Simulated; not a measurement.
The reference is TiAl (space group P4/mmm, No. 123; relaxed with 0.1 eV smearing).

```
CELL_PARAMETERS angstrom
      2.81271     0.00000     0.00000
      0.00000     2.81271     0.00000
      0.00000     0.00000     4.06160
ATOMIC_POSITIONS crystal
  Ti 0.00000 0.00000 0.00000
  Al 0.50000 0.50000 0.50000
```

Cartesian axes are those of the cell as printed.

Level of theory: r2SCAN (plane waves to 500 eV, PAW, spin-orbit coupling left out).

Before the change:

The shortest interatomic distance is 2.813 Å.

The change: the cell is compressed by 2.00 % along x with no lateral relaxation; the atoms relax in the strained cell.

What does the calculation give for the energy relative to the base after the change?

The energy increases by 4.5 meV/atom.

Predict the new stress.

The stress (xx, yy, zz, yz, xz, xy; compression positive) is (4.6, 1.3, 1.8, 0.0, 0.0, 0.0) GPa.

No phonon test of stability was made. The final runs are not spin-polarised.

The program is an electronic-structure code.
